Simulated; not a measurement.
Input and output of a self-consistent single point for AlFe (Pm-3m, 2 atoms in the cell) (unnamed code).

Level of theory: PBE, PAW files (plane waves; the unnamed code).

```xyz
2
Lattice="2.8131 0.0000 0.0000 0.0000 2.8131 0.0000 0.0000 0.0000 2.8131" Properties=species:S:1:pos:R:3 pbc="T T T"
Al     0.0000     0.0000     0.0000
Fe     1.4065     1.4065     1.4065
```
Moments meant for the start (each program seeds them in its own way; μB, in the order of the atoms Al Fe): 0.0 4.0.

Reference input (self-consistent single point, DFT, PBE, plane waves, PAW files): kpoints.mp_grid.grid = 12 12 12; hamiltonian.xc = pbe; hamiltonian.pseudopotentials = {kind: paw} (the program's default PAW files); magnetization.spin_polarized = true; scf.occupations.method = cold; scf.occupations.width = 0.2 eV. This run's input differs from it in these lines:

Unnamed-code input:
```diff
@@ -9,3 +9,3 @@
 kpoints:
-  mp_grid: { grid: [12, 12, 12] }
+  mp_grid: { grid: [9, 9, 9] }
 hamiltonian:
```

The program printed (abridged):

```
SCF iter   1: F=—  HF=-5019.684373 eV  |F-HF|=—  |Δ(HF+E_count)|=         —  Δρ=2.82e-1 (↑2.82e-1 ↓1.71e-1)  dr2=2.44e0  dr2_m=1.03e1  M=0.979 μB ∫|m|=1.133 μB  β_m=0.30  ethr=3.10e-3  ⟨swp⟩=4.1  Hψ=4854  notcnv=0
Mixer restart at iter 1: flushing history
all-band conjugate gradients solve this SCF's bands
preconditioner: auto → none
   [... lines left out ...]
SCF iter  14: F=—  HF=-5018.567354 eV  |F-HF|=—  |Δ(HF+E_count)|=   8.72e-8  S|Δr|=    0.00e0  Δρ=1.39e-5 (↑1.39e-5 ↓6.51e-6)  dr2=1.56e-8  dr2_m=2.01e-8  M=0.594 μB ∫|m|=0.692 μB  β_m=0.86  ethr=5.26e-10  ⟨swp⟩=7.0  Hψ=4563  notcnv=0
SCF iter  15: F=-5018.567354 eV  HF=-5018.567354 eV  |F-HF|=3.54e-10  |Δ(HF+E_count)|=   2.62e-8  S|Δr|=    0.00e0  Δρ=2.76e-6 (↑1.46e-6 ↓2.76e-6)  dr2=1.14e-9  dr2_m=5.91e-10  M=0.594 μB ∫|m|=0.692 μB  ethr=8.19e-11  ⟨swp⟩=3.1  Hψ=2804  notcnv=0
SCF 1 converged in 15 iterations: F = -5018.567354 eV  dr2 = 1.14e-9
Stability not checked (fill_not_monotonic)
Magnetization: 0.5939 μB (9.7970 up, 9.2030 down)
Absolute magnetization: 0.6923 μB (∫|ρ↑−ρ↓|, with the PAW one-centre terms)
Spin contamination: 0.0057 ħ² per cell (⟨S²⟩ above its minimum at these occupations)
Per-site moments (μB) at R_I (Å): [(-0.02315459362055988, 1.004928766317834), (0.6280402971009709, 1.004928766317834)]
Free energy (F): -5018.567354 eV
Internal energy: -5018.585858 eV  (E = F + TS)
E sigma→0 (E₀):  -5018.573522 eV
Entropy (-TS):   0.018505 eV (9.252 meV/atom)
Fermi energy:    15.029798 eV
   [... lines left out ...]
  atom   2  Fe     0.00000000    -0.00000000    -0.00000000
--- Stress (GPa, compression-positive) ---
       12.678486      -0.000000      -0.000000
       -0.000000      12.678486       0.000000
       -0.000000       0.000000      12.678486
  P = ⅓ Tr σ = 12.6785 GPa (126.785 kbar)
  The stress holds the Pulay correction. Without it, at fixed plane waves, as pw.x and ABINIT print it: P = 12.5621 GPa
```

The run converged in 15 iterations. Against the reference run the free energy falls by 1.1 meV/atom, the pressure goes from 12.85 to 12.68 GPa and the net moment falls from 0.33 to 0.30 μB/atom, a larger relative change than the pressure's.

The starting cell comes from a database of computed structures (which also holds hypothetical and non-ambient phases and stackings), without a prior relaxation at this level. Its lattice was rescaled by a random factor within 2.5 % of one. The moments shrank to a small part of their start, a low-spin state that need not be the lowest. With a pressure of about 13 GPa the cell is away from its equilibrium volume at this level. The unnamed code's pressure includes its estimate of the finite-basis (Pulay) stress.
